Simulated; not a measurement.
B interstitial in hcp Ru. Level of theory: PBE, PAW (plane waves to 420 eV).

Input:

Input:
```yaml
crystal:
  lattice:
    - [8.16420279, 0.0, 0.0]
    - [0.0, 9.42720936, 0.0]
    - [0.0, 0.0, 8.58608768]
  atoms:
    - { symbol: Ru, position: [0.0, 0.1666128, 0.125] }
    - { symbol: Ru, position: [0.0, 0.3333872, 0.375] }
    - { symbol: Ru, position: [0.1666666667, 0.0833872, 0.375] }
    - { symbol: Ru, position: [0.1666666667, 0.4166128, 0.125] }
    - { symbol: Ru, position: [0.0, 0.1666128, 0.625] }
    - { symbol: Ru, position: [0.0, 0.3333872, 0.875] }
    - { symbol: Ru, position: [0.1666666667, 0.0833872, 0.875] }
    - { symbol: Ru, position: [0.1666666667, 0.4166128, 0.625] }
    - { symbol: Ru, position: [0.0, 0.6666128, 0.125] }
    - { symbol: Ru, position: [0.0, 0.8333872, 0.375] }
    - { symbol: Ru, position: [0.1666666667, 0.5833872, 0.375] }
    - { symbol: Ru, position: [0.1666666667, 0.9166128, 0.125] }
    - { symbol: Ru, position: [0.0, 0.6666128, 0.625] }
    - { symbol: Ru, position: [0.0, 0.8333872, 0.875] }
    - { symbol: Ru, position: [0.1666666667, 0.5833872, 0.875] }
    - { symbol: Ru, position: [0.1666666667, 0.9166128, 0.625] }
    - { symbol: Ru, position: [0.3333333333, 0.1666128, 0.125] }
    - { symbol: Ru, position: [0.3333333333, 0.3333872, 0.375] }
    - { symbol: Ru, position: [0.5, 0.0833872, 0.375] }
    - { symbol: Ru, position: [0.5, 0.4166128, 0.125] }
    - { symbol: Ru, position: [0.3333333333, 0.1666128, 0.625] }
    - { symbol: Ru, position: [0.3333333333, 0.3333872, 0.875] }
    - { symbol: Ru, position: [0.5, 0.0833872, 0.875] }
    - { symbol: Ru, position: [0.5, 0.4166128, 0.625] }
    - { symbol: Ru, position: [0.3333333333, 0.6666128, 0.125] }
    - { symbol: Ru, position: [0.3333333333, 0.8333872, 0.375] }
    - { symbol: Ru, position: [0.5, 0.5833872, 0.375] }
    - { symbol: Ru, position: [0.5, 0.9166128, 0.125] }
    - { symbol: Ru, position: [0.3333333333, 0.6666128, 0.625] }
    - { symbol: Ru, position: [0.3333333333, 0.8333872, 0.875] }
    - { symbol: Ru, position: [0.5, 0.5833872, 0.875] }
    - { symbol: Ru, position: [0.5, 0.9166128, 0.625] }
    - { symbol: Ru, position: [0.6666666667, 0.1666128, 0.125] }
    - { symbol: Ru, position: [0.6666666667, 0.3333872, 0.375] }
    - { symbol: Ru, position: [0.8333333333, 0.0833872, 0.375] }
    - { symbol: Ru, position: [0.8333333333, 0.4166128, 0.125] }
    - { symbol: Ru, position: [0.6666666667, 0.1666128, 0.625] }
    - { symbol: Ru, position: [0.6666666667, 0.3333872, 0.875] }
    - { symbol: Ru, position: [0.8333333333, 0.0833872, 0.875] }
    - { symbol: Ru, position: [0.8333333333, 0.4166128, 0.625] }
    - { symbol: Ru, position: [0.6666666667, 0.6666128, 0.125] }
    - { symbol: Ru, position: [0.6666666667, 0.8333872, 0.375] }
    - { symbol: Ru, position: [0.8333333333, 0.5833872, 0.375] }
    - { symbol: Ru, position: [0.8333333333, 0.9166128, 0.125] }
    - { symbol: Ru, position: [0.6666666667, 0.6666128, 0.625] }
    - { symbol: Ru, position: [0.6666666667, 0.8333872, 0.875] }
    - { symbol: Ru, position: [0.8333333333, 0.5833872, 0.875] }
    - { symbol: Ru, position: [0.8333333333, 0.9166128, 0.625] }
    - { symbol: B, position: [0.333333, 0.166667, 0.4332] }
  host:
    repeats: [3, 2, 2]
    atoms:
      - { symbol: Ru, position: [0.0, 0.3332256, 0.25] }
      - { symbol: Ru, position: [0.0, 0.6667744, 0.75] }
      - { symbol: Ru, position: [0.5, 0.1667744, 0.75] }
      - { symbol: Ru, position: [0.5, 0.8332256, 0.25] }
basis:
  ecutwfc: 420
  ecutrho_ratio: 4
  xc_grid: 2
kpoints:
  mp_grid: { grid: [4, 4, 4], shift: [0.5, 0.5, 0.5] }
hamiltonian:
  xc: pbe
  dispersion: none
  pseudopotentials: { kind: paw }
scf:
  n_extra_bands: 87
  occupations: { method: fermi_dirac, width: 0.05 }
relax:
  f_tol: 0.02
  max_steps: 90
checkpoint:
  write: qp0m0.run
  write_every: 1000
output:
  forces: true
```

Log, shortened and rounded:

```
WARN the atoms were moved onto the symmetric positions of the space group found under crystal.symmetry.tolerance 1.0e-5 (fractional …
Relaxation: its limit of steps is 90 (relax.max_steps)
WARN dft: RAYON_NUM_THREADS=8 ignored (pool sized by the plan → 8); use --threads N
Pseudopotentials: kind: paw
Pseudopotential: Ru, paw, valence charge 16
Pseudopotential: B, paw, valence charge 3
Functional definition: PBE
Crystal: 49 atoms, lattice volume = 660.834 Å³
Basis set: ecut = 420 eV, 12969 PW (Γ), exchange–correlation on 120×128×120 points (8 copies of the dense FFT grid, shifted against one another)
Bands: 473, of which v1, the nominal top of the filled ones, is band 386 counted from 1 (385 counted from 0)
Symmetry: 2 space group operations
Space group: Pm (ITA 6), of the structure as read, at distance tolerance 8.7e-5 Å
k-points: 16 of 64 (time reversal used)
Initial density: superposition of atomic densities (neutral atoms: chi_scale 0, normalization atom), corrected by the library's trained network
Initial wavefunctions: pseudopotential atomic-orbital guess
Eigensolver: davidson
Functional: x = pbe(κ = 0.804, μ = 0.219515), c = pbe(β = 0.066725)
SCF iter   1: F=—  HF=-282324.726313 eV  |F-HF|=—  |Δ(HF+E_count)|=         —  Δρ=1.23e-2  dr2=2.88e0  ethr=1.77e-3  ⟨swp⟩=5.0  Hψ=22287  notcnv=0  defer=105
all-band conjugate gradients solve this SCF's bands
preconditioner: auto → Kerker (q_TF=auto, 2.799 Å⁻¹)
SCF iter   2: F=—  HF=-282324.684246 eV  |F-HF|=—  |Δ(HF+E_count)|=   4.21e-2  Δρ=6.79e-3  dr2=1.04e0  ethr=3.74e-4  ⟨swp⟩=1.0  Hψ=8704  notcnv=0  defer=367
SCF iter   3: F=—  HF=-282324.647723 eV  |F-HF|=—  |Δ(HF+E_count)|=   3.65e-2  Δρ=9.21e-4  dr2=2.60e-2  ethr=1.35e-4  ⟨swp⟩=2.0  Hψ=9343  notcnv=0  defer=374
SCF iter   4: F=—  HF=-282324.645086 eV  |F-HF|=—  |Δ(HF+E_count)|=   2.64e-3  Δρ=2.49e-4  dr2=1.29e-3  ethr=3.37e-6  ⟨swp⟩=2.2  Hψ=12600  notcnv=0  defer=451
SCF iter   5: F=—  HF=-282324.644399 eV  |F-HF|=—  |Δ(HF+E_count)|=   6.87e-4  Δρ=7.88e-5  dr2=9.13e-5  ethr=1.68e-7  ⟨swp⟩=2.0  Hψ=11123  notcnv=0  defer=451
SCF iter   6: F=-282324.644386 eV  HF=-282324.644389 eV  |F-HF|=3.11e-6  |Δ(HF+E_count)|=   9.91e-6  Δρ=2.23e-5  dr2=4.65e-6  ethr=1.30e-9  ⟨swp⟩=4.0  Hψ=22195  notcnv=0
SCF 1 converged in 6 iterations: F = -282324.644386 eV  dr2 = 4.65e-6
relax step   1: F+E_penalty+E_count = -282324.64438608 eV  Δ(F+E_penalty+E_count) = +0.000e0 eV  max|allowed force component| = 1.249e1 eV/Å  Δτ_max = 0.0000 Å  (6 SCF iters, dr2 threshold 1.00e-5 eV, accepted)
relax step   2: F+E_penalty+E_count = -282328.97736047 eV  Δ(F+E_penalty+E_count) = -4.333e0 eV  max|allowed force component| = 4.433e0 eV/Å  Δτ_max = 0.1426 Å  (6 SCF iters, dr2 threshold 1.00e-4 eV, accepted)
relax step   3: F+E_penalty+E_count = -282330.02447734 eV  Δ(F+E_penalty+E_count) = -1.047e0 eV  max|allowed force component| = 6.319e-1 eV/Å  Δτ_max = 0.1040 Å  (6 SCF iters, dr2 threshold 1.00e-4 eV, accepted)
relax step   4: F+E_penalty+E_count = -282330.10068635 eV  Δ(F+E_penalty+E_count) = -7.621e-2 eV  max|allowed force component| = 4.955e-1 eV/Å  Δτ_max = 0.1069 Å  (6 SCF iters, dr2 threshold 2.50e-5 eV, accepted)
relax step   5: F+E_penalty+E_count = -282330.15001705 eV  Δ(F+E_penalty+E_count) = -4.933e-2 eV  max|allowed force component| = 3.658e-1 eV/Å  Δτ_max = 0.2000 Å  (6 SCF iters, dr2 threshold 1.53e-5 eV, accepted)
relax step   6: F+E_penalty+E_count = -282330.16544221 eV  Δ(F+E_penalty+E_count) = -1.543e-2 eV  max|allowed force component| = 1.373e-1 eV/Å  Δτ_max = 0.1025 Å  (6 SCF iters, dr2 threshold 7.29e-5 eV, accepted)
relax step   7: F+E_penalty+E_count = -282330.16767228 eV  Δ(F+E_penalty+E_count) = -2.230e-3 eV  max|allowed force component| = 4.519e-2 eV/Å  Δτ_max = 0.0107 Å  (6 SCF iters, dr2 threshold 2.65e-6 eV, accepted)
relax step   8: F+E_penalty+E_count = -282330.16791914 eV  Δ(F+E_penalty+E_count) = -2.469e-4 eV  max|allowed force component| = 1.363e-2 eV/Å  Δτ_max = 0.0066 Å  (6 SCF iters, accepted)
the relaxation is at rest under the 2 symmetry operations that the run kept from its start: a minimum is not shown …
SCF converged after 6 iterations
Free energy (F): -282330.167919 eV
Harris-Foulkes:  -282330.167919 eV  (|F-HF|=1.11e-9)
Internal energy: -282329.820922 eV  (E = F + TS)
E sigma→0 (E₀):  -282329.994421 eV
Entropy (-TS):   -0.346997 eV (-7.082 meV/atom)
Fermi energy:    23.294273 eV
--- Per-component energies (eV) ---
  E_band       = -2679.017234
  E_kinetic    = 24747.223946
  E_local      = -61136.421397  (includes V_loc(G=0)·N_el)
  E_nonlocal   = 16479.627297
  E_hartree    = 19702.376637
  E_xc         = -9186.773964
  E_vxc        = -11532.350376  (∫ρ·V_xc dr)
  E_paw        = -166193.734287  (= ΣΔE_a)
  E_vpaw       = -10641.840221  (= ΣTr[D̂ρ^β])
  E_aug_tail   = -0.009008  (compensation charges beyond the density's cutoff)
  E_ewald      = -106742.110146
  E_smearing   = -0.346997  (= −TS)
  E_closure    = 0.000000  (closes the sum)
  Σ components = -282330.167919   (vs F -282330.167919, Δ=0.00e0)
  [band-id]    e_kinetic+e_local+e_nonlocal+2·e_hartree+e_vxc+e_vpaw+e_augmentation_tail = -2679.016485   (vs E_band -2679.017234, Δ=7.49e-4)
--- Forces (eV/Å), atoms counted from 1 ---
  atom   1  Ru    -0.00043729     0.00135571     0.00073000
  atom   2  Ru     0.00061227     0.00090546     0.00056691
  atom   3  Ru    -0.00104721    -0.00019946     0.00233291
  atom   4  Ru     0.00141102     0.00197636     0.00090413
  atom   5  Ru    -0.00178476     0.00054605    -0.00053873
  atom   6  Ru     0.00387862    -0.00087933    -0.00090857
  atom   7  Ru    -0.00353107     0.00196473    -0.00050145
  atom   8  Ru    -0.00116590    -0.00168867    -0.00129924
  atom   9  Ru    -0.00058618    -0.00002708     0.00015689
  atom  10  Ru     0.00292088     0.00119583    -0.00066434
  atom  11  Ru    -0.00003854     0.00010740    -0.00106962
  atom  12  Ru    -0.00100360     0.00111755     0.00126355
  atom  13  Ru    -0.00137318     0.00075049    -0.00076039
  atom  14  Ru    -0.00137014     0.00116318     0.00060846
  atom  15  Ru     0.00063045    -0.00177018    -0.00037167
  atom  16  Ru    -0.00063848    -0.00049945    -0.00182251
  atom  17  Ru     0.00000000    -0.00504690    -0.00003192
  atom  18  Ru     0.00000000    -0.00719960     0.00009172
  atom  19  Ru     0.00104721    -0.00019946     0.00233291
  atom  20  Ru    -0.00141102     0.00197636     0.00090413
  atom  21  Ru     0.00000000    -0.00637643     0.00052569
  atom  22  Ru     0.00000000     0.00225280     0.00119542
  atom  23  Ru     0.00353107     0.00196473    -0.00050145
  atom  24  Ru     0.00116590    -0.00168867    -0.00129924
  atom  25  Ru     0.00000000     0.00133649    -0.00029998
  atom  26  Ru     0.00000000    -0.00166620    -0.00003263
  atom  27  Ru     0.00003854     0.00010740    -0.00106962
  atom  28  Ru     0.00100360     0.00111755     0.00126355
  atom  29  Ru     0.00000000     0.00535015     0.00378352
  atom  30  Ru     0.00000000    -0.00100468     0.00007294
  atom  31  Ru    -0.00063045    -0.00177018    -0.00037167
  atom  32  Ru     0.00063848    -0.00049945    -0.00182251
  atom  33  Ru     0.00043729     0.00135571     0.00073000
  atom  34  Ru    -0.00061227     0.00090546     0.00056691
  atom  35  Ru     0.00000000     0.00166361     0.00053890
  atom  36  Ru     0.00000000    -0.00193301    -0.00131016
  atom  37  Ru     0.00178476     0.00054605    -0.00053873
  atom  38  Ru    -0.00387862    -0.00087933    -0.00090857
  atom  39  Ru     0.00000000    -0.00324925     0.00026504
  atom  40  Ru     0.00000000    -0.00127859     0.00089194
  atom  41  Ru     0.00058618    -0.00002708     0.00015689
  atom  42  Ru    -0.00292088     0.00119583    -0.00066434
  atom  43  Ru     0.00000000    -0.00062019     0.00130413
  atom  44  Ru     0.00000000    -0.00784359    -0.01072651
  atom  45  Ru     0.00137318     0.00075049    -0.00076039
  atom  46  Ru     0.00137014     0.00116318     0.00060846
  atom  47  Ru     0.00000000     0.00202946     0.00108023
  atom  48  Ru     0.00000000    -0.00208958     0.00472435
  atom  49  B      0.00000000     0.01363130     0.00066406
  max |Σ_I F_I| component: 1.06e-5 eV/Å
--- Band table ---
  band table: none
--- Relaxed structure (8 steps of the walk, 8 accepted, 0 SCFs on fresh bases) ---
  F+E_penalty+E_count = -282330.16791914 eV   max|allowed force component| = 1.363e-2 eV/Å
  atoms:
    - { symbol: Ru, position: [-0.001875, 0.167396, 0.122380] }
    - { symbol: Ru, position: [0.000745, 0.332699, 0.376176] }
    - { symbol: Ru, position: [0.135942, 0.065617, 0.373576] }
    - { symbol: Ru, position: [0.164529, 0.419391, 0.122799] }
    - { symbol: Ru, position: [-0.001328, 0.167204, 0.629357] }
    - { symbol: Ru, position: [-0.000204, 0.333534, 0.875826] }
    - { symbol: Ru, position: [0.166779, 0.082941, 0.876756] }
    - { symbol: Ru, position: [0.165169, 0.419249, 0.628674] }
    - { symbol: Ru, position: [-0.001322, 0.666284, 0.124600] }
    - { symbol: Ru, position: [-0.001835, 0.826255, 0.376308] }
    - { symbol: Ru, position: [0.160086, 0.588752, 0.376303] }
    - { symbol: Ru, position: [0.165197, 0.913382, 0.122805] }
    - { symbol: Ru, position: [-0.001218, 0.666191, 0.627551] }
    - { symbol: Ru, position: [-0.000453, 0.832445, 0.875937] }
    - { symbol: Ru, position: [0.166429, 0.584398, 0.876045] }
    - { symbol: Ru, position: [0.165259, 0.914055, 0.628862] }
    - { symbol: Ru, position: [0.333333, 0.166585, 0.130759] }
    - { symbol: Ru, position: [0.333333, 0.367946, 0.373344] }
    - { symbol: Ru, position: [0.530724, 0.065617, 0.373576] }
    - { symbol: Ru, position: [0.502138, 0.419391, 0.122799] }
    - { symbol: Ru, position: [0.333333, 0.166423, 0.628620] }
    - { symbol: Ru, position: [0.333333, 0.333303, 0.876625] }
    - { symbol: Ru, position: [0.499888, 0.082941, 0.876756] }
    - { symbol: Ru, position: [0.501498, 0.419249, 0.628674] }
    - { symbol: Ru, position: [0.333333, 0.667460, 0.124580] }
    - { symbol: Ru, position: [0.333333, 0.833843, 0.376155] }
    - { symbol: Ru, position: [0.506580, 0.588752, 0.376303] }
    - { symbol: Ru, position: [0.501469, 0.913382, 0.122805] }
    - { symbol: Ru, position: [0.333333, 0.667429, 0.627026] }
    - { symbol: Ru, position: [0.333333, 0.832649, 0.875838] }
    - { symbol: Ru, position: [0.500238, 0.584398, 0.876045] }
    - { symbol: Ru, position: [0.501408, 0.914055, 0.628862] }
    - { symbol: Ru, position: [0.668542, 0.167396, 0.122380] }
    - { symbol: Ru, position: [0.665922, 0.332699, 0.376176] }
    - { symbol: Ru, position: [0.833333, 0.090121, 0.376758] }
    - { symbol: Ru, position: [0.833333, 0.415452, 0.124496] }
    - { symbol: Ru, position: [0.667995, 0.167204, 0.629357] }
    - { symbol: Ru, position: [0.666870, 0.333534, 0.875826] }
    - { symbol: Ru, position: [0.833333, 0.083671, 0.876145] }
    - { symbol: Ru, position: [0.833333, 0.415457, 0.627347] }
    - { symbol: Ru, position: [0.667989, 0.666284, 0.124600] }
    - { symbol: Ru, position: [0.668501, 0.826255, 0.376308] }
    - { symbol: Ru, position: [0.833333, 0.580838, 0.375838] }
    - { symbol: Ru, position: [0.833333, 0.916948, 0.124210] }
    - { symbol: Ru, position: [0.667885, 0.666191, 0.627551] }
    - { symbol: Ru, position: [0.667120, 0.832445, 0.875937] }
    - { symbol: Ru, position: [0.833333, 0.582598, 0.875790] }
    - { symbol: Ru, position: [0.833333, 0.917019, 0.627603] }
    - { symbol: B, position: [0.333333, 0.169342, 0.384158] }
```
